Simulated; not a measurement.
Start of a relaxation of tetragonal HfO2 (1 1 0) on alpha cristobalite (0 0 1), 1 Zn on Hf sites and one O taken out at each interface, 2 anions of the cut taken off so that formal charges cancel (film strained to the substrate, faces as cut), prepared with a machine-learned potential:

```
CELL_PARAMETERS angstrom
      5.08305     0.00000    -0.02184
      0.00000     5.08305     0.07495
      2.42963    -2.15570    25.90192
ATOMIC_POSITIONS crystal
  Si 0.13241 0.32073 0.17377
  Si 0.68713 0.85128 0.03179
  Si 0.66344 0.36598 0.10396
  Si 0.18749 0.84370 0.24175
  O  0.15003 0.53697 0.22145
  O  0.35706 0.35969 0.12601
  O  0.70521 0.61675 0.06824
  O  0.84915 0.36977 0.15084
  O  0.16690 0.02527 0.19242
  O  0.74720 0.11378 0.06471
  Si 0.01039 0.44166 0.45113
  Si 0.65545 0.93430 0.31076
  Si 0.54596 0.45440 0.38084
  Si 0.04713 0.96321 0.52036
  O  0.93512 0.69840 0.49040
  O  0.24943 0.50437 0.40785
  O  0.63558 0.72508 0.35471
  O  0.74655 0.37076 0.42187
  O  0.96274 0.93996 0.28683
  O  0.10479 0.18590 0.47886
  O  0.47820 0.85737 0.26265
  O  0.55328 0.22206 0.33452
  Zn 0.68049 0.38275 0.61561
  Hf 0.13173 0.96681 0.62325
  O  0.85642 0.09308 0.57048
  O  0.29768 0.87507 0.55098
  Hf 0.09185 0.50470 0.70343
  Hf 0.57917 0.01293 0.73024
  O  0.33202 0.82243 0.68232
  O  0.32583 0.30831 0.63879
  O  0.89601 0.65963 0.64137
  O  0.85689 0.18197 0.68000
  Hf 0.55040 0.54449 0.81194
  Hf 0.02268 0.04815 0.83798
  O  0.80559 0.70806 0.74987
  O  0.80411 0.23228 0.78720
  O  0.31441 0.84799 0.78955
  O  0.35181 0.34691 0.74812
  Zn 0.07318 0.53262 0.92372
  Hf 0.48026 0.10439 0.91998
  O  0.32083 0.31390 0.85881
  O  0.71005 0.81740 0.85816
  O  0.80756 0.30772 0.89548
  O  0.63238 0.85851 0.97451
  O  0.18250 0.86450 0.89957
  O  0.28215 0.34573 0.96941
```

Level of theory: PBE (plane waves to 420 eV, PAW). No spin–orbit coupling; the runs are not spin-polarised. Its k-point mesh 5×5×1, Fermi–Dirac width 0.05 eV.

Held fixed: cell quantities a, b, gamma; free forces relaxed under 0.04 eV/Å.

Q: What does it relax into, and how much energy is released?

A: The energy falls by 4.032 eV, and the end has space group P1.

```
CELL_PARAMETERS angstrom
      5.08216    -0.00322     0.09755
     -0.00092     5.07971     0.19882
      3.03598    -1.51330    25.20800
ATOMIC_POSITIONS crystal
  Si 0.24932 0.49981 0.16098
  Si 0.80072 0.96098 0.01755
  Si 0.79593 0.47658 0.08871
  Si 0.19524 0.00568 0.23373
  O  0.13451 0.75589 0.19615
  O  0.52905 0.58253 0.12588
  O  0.90932 0.70958 0.04792
  O  0.03063 0.40570 0.12343
  O  0.30474 0.25597 0.19832
  O  0.71431 0.20961 0.05803
  Si 0.03491 0.52338 0.45188
  Si 0.64329 0.01035 0.30659
  Si 0.58470 0.51872 0.37940
  Si 0.04401 0.01568 0.52279
  O  0.92353 0.77759 0.48889
  O  0.30453 0.60906 0.41390
  O  0.70053 0.76507 0.34347
  O  0.80292 0.43496 0.41715
  O  0.92064 0.09068 0.27071
  O  0.10829 0.27231 0.48605
  O  0.42192 0.92023 0.26936
  O  0.53026 0.26544 0.34226
  Zn 0.69504 0.38636 0.62678
  Hf 0.14053 0.95183 0.62763
  O  0.85261 0.10703 0.57838
  O  0.28803 0.89289 0.55074
  Hf 0.13012 0.45258 0.71444
  Hf 0.61318 0.90649 0.72991
  O  0.34818 0.76989 0.68170
  O  0.33138 0.28807 0.64269
  O  0.87068 0.66686 0.66029
  O  0.87088 0.16279 0.68817
  Hf 0.47969 0.38501 0.82809
  Hf 0.97848 0.84577 0.82911
  O  0.81430 0.62018 0.76653
  O  0.75832 0.11620 0.79653
  O  0.30090 0.67601 0.78409
  O  0.33727 0.19999 0.75476
  Zn 0.92722 0.34765 0.92251
  Hf 0.38034 0.91560 0.92442
  O  0.18832 0.12884 0.86252
  O  0.63787 0.70160 0.86810
  O  0.59937 0.23126 0.90262
  O  0.55797 0.85217 0.98793
  O  0.13407 0.63534 0.89266
  O  0.03863 0.07552 0.97274
```
